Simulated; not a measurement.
**Input and output of a self-consistent single point for NbIr (P4/mmm, 2 atoms in the cell) (unnamed code)**

Level of theory: LDA (PW92), PAW files made with PBE (plane waves; the unnamed code).

The input file:

Unnamed-code input:
```yaml
# NbIr
crystal:
  lattice:
    - [2.878230, 0.000000, 0.000000]
    - [0.000000, 2.878230, 0.000000]
    - [0.000000, 0.000000, 3.874150]
  atoms:
    - { symbol: Nb, position: [0.500000, 0.500000, 0.500000] }
    - { symbol: Ir, position: [0.000000, 0.000000, 0.000000] }
kpoints:
  mp_grid:
    grid: [9, 9, 7]
hamiltonian:
  xc: lda
  pseudopotentials:
    paw: { folder: ./paw }
    kind: paw
scf:
  occupations:
    method: fermi_dirac
    width: 0.0073 Ry
output:
  forces: true
  eigenvalues: true
  stress: true
```

Output, abridged:

```
WARN basis.ecutwfc = 420 eV, the default
WARN dft: RAYON_NUM_THREADS=1 ignored (pool sized by the plan → 1); use --threads N
Pseudopotentials: kind: paw
Pseudopotential: Nb, paw, valence charge 13
Pseudopotential: Ir, paw, valence charge 17
Crystal: 2 atoms, lattice volume = 32.094 Å³
Basis set: ecut = 420 eV, 633 PW (Γ)
Bands: 19, of which v1, the nominal top of the filled ones, is band 15 counted from 1 (14 counted from 0)
Symmetry: 16 space group operations
Space group: P4/mmm (ITA 123), of the structure as read, at distance tolerance 3.2e-5 Å
k-points: 60 of 567
PAW frozen core: Nb, regenerated for the run's functional, and the local potential with it
PAW frozen core: Ir, regenerated for the run's functional, and the local potential with it
Initial density: superposition of atomic densities (chi_scale 0.1, normalization cell, long waves kept (reshape's long-wave potential 0.00 eV rms))
Initial wavefunctions: pseudopotential atomic-orbital guess
Eigensolver: davidson
Functional: x = slater, c = lda
SCF iter   1: F=—  HF=-16108.908927 eV  |F-HF|=—  |Δ(HF+E_count)|=         —  Δρ=8.20e-2  dr2=2.10e0  ethr=3.10e-3  ⟨swp⟩=4.1  Hψ=4552  notcnv=0
all-band conjugate gradients solve this SCF's bands
preconditioner: auto → none
SCF iter   2: F=—  HF=-16108.422050 eV  |F-HF|=—  |Δ(HF+E_count)|=   4.87e-1  Δρ=4.61e-2  dr2=6.62e-1  ethr=3.10e-3  ⟨swp⟩=2.7  Hψ=2125  notcnv=0
SCF iter   3: F=—  HF=-16108.212755 eV  |F-HF|=—  |Δ(HF+E_count)|=   2.09e-1  Δρ=2.75e-3  dr2=2.05e-3  ethr=2.21e-3  ⟨swp⟩=2.0  Hψ=1763  notcnv=0
SCF iter   4: F=—  HF=-16108.213138 eV  |F-HF|=—  |Δ(HF+E_count)|=   3.82e-4  Δρ=1.01e-3  dr2=3.85e-4  ethr=6.83e-6  ⟨swp⟩=2.1  Hψ=2297  notcnv=0
SCF iter   5: F=—  HF=-16108.213038 eV  |F-HF|=—  |Δ(HF+E_count)|=   9.93e-5  Δρ=1.21e-4  dr2=2.36e-6  ethr=1.28e-6  ⟨swp⟩=2.4  Hψ=1794  notcnv=0
SCF iter   6: F=—  HF=-16108.213039 eV  |F-HF|=—  |Δ(HF+E_count)|=   2.61e-7  Δρ=2.19e-5  dr2=4.48e-8  ethr=3.33e-10  ⟨swp⟩=6.0  Hψ=5247  notcnv=0
SCF iter   7: F=-16108.213039 eV  HF=-16108.213039 eV  |F-HF|=7.19e-10  |Δ(HF+E_count)|=   1.17e-8  Δρ=3.32e-6  dr2=1.56e-9  ethr=1.49e-10  ⟨swp⟩=2.0  Hψ=4071  notcnv=0
SCF 1 converged in 7 iterations: F = -16108.213039 eV  dr2 = 1.56e-9
SCF converged after 7 iterations
Free energy (F): -16108.213039 eV
Harris-Foulkes:  -16108.213039 eV  (|F-HF|=7.19e-10)
Internal energy: -16108.152939 eV  (E = F + TS)
E sigma→0 (E₀):  -16108.182989 eV
Entropy (-TS):   -0.060100 eV (-30.050 meV/atom)
Fermi energy:    20.921622 eV
--- Per-component energies (eV) ---
  E_band       = -185.981788
  E_kinetic    = 913.244968
  E_local      = -1894.232207  (includes V_loc(G=0)·N_el)
  E_nonlocal   = 294.789500
  E_hartree    = 682.369983
  E_xc         = -394.214599
  E_vxc        = -457.491782  (∫ρ·V_xc dr)
  E_paw        = -11967.377146  (= ΣΔE_a)
  E_vpaw       = -407.031240  (= ΣTr[D̂ρ^β])
  E_aug_tail   = 0.000384  (compensation charges beyond the density's cutoff)
  E_ewald      = -3743.571197
  E_core_change = 0.837377  (= ΣΔE_core)
  E_smearing   = -0.060100  (= −TS)
  E_closure    = 0.000000  (closes the sum)
  Σ components = -16108.213039   (vs F -16108.213039, Δ=0.00e0)
--- Forces (eV/Å), atoms counted from 1 ---
  atom   1  Nb     0.00000000    -0.00000000     0.00000000
  atom   2  Ir    -0.00000000     0.00000000     0.00000000
  max |Σ_I F_I| component: 2.33e-29 eV/Å
--- Stress (GPa, compression-positive) ---
      -13.505203       0.000000       0.000000
        0.000000     -13.505203       0.000000
        0.000000       0.000000     -10.953503
  P = ⅓ Tr σ = -12.6546 GPa (-126.546 kbar)
  The stress holds the Pulay correction. Without it, at fixed plane waves, as pw.x and ABINIT print it: P = -12.6805 GPa
--- Band table (eV; the first three rows and the last of 60) ---
  k-point 0: bands = ["-71.1858", "-33.8113", "-27.9426", "-27.8009", "-27.8009", "-9.9485", "-9.4533", "-9.4533", "12.5484", "15.1868", "15.5739", "18.6985", "18.6985", "20.0462", "20.5956", "22.4117", "24.7527", "25.2051", "25.2827"]
  k-point 1: bands = ["-71.1858", "-33.8126", "-27.9401", "-27.8007", "-27.8007", "-9.9671", "-9.4547", "-9.4547", "12.8387", "15.3652", "15.6879", "18.8237", "18.8237", "19.7913", "20.6373", "22.0049", "23.9758", "24.7159", "24.7159"]
  k-point 2: bands = ["-71.1858", "-33.8155", "-27.9344", "-27.8003", "-27.8003", "-10.0086", "-9.4577", "-9.4577", "13.6183", "15.8296", "15.9942", "19.1600", "19.1600", "19.1896", "20.7277", "20.7362", "22.7514", "23.6177", "23.6177"]
  k-point 59: bands = ["-71.1673", "-33.6173", "-27.9993", "-27.9988", "-27.9015", "-10.2135", "-10.2129", "-9.8219", "16.4469", "17.0889", "17.3575", "17.5301", "18.8346", "19.0576", "20.0812", "22.1697", "23.4664", "26.1894", "27.2680"]
```

The run converged in 7 iterations.

The starting cell comes from a database of computed structures (which also holds hypothetical and non-ambient phases and stackings), without a prior relaxation at this level. Spin-orbit coupling is off. Spin polarisation is off. With a pressure of about -13 GPa the cell is away from its equilibrium volume at this level. The unnamed code's pressure includes its estimate of the finite-basis (Pulay) stress.
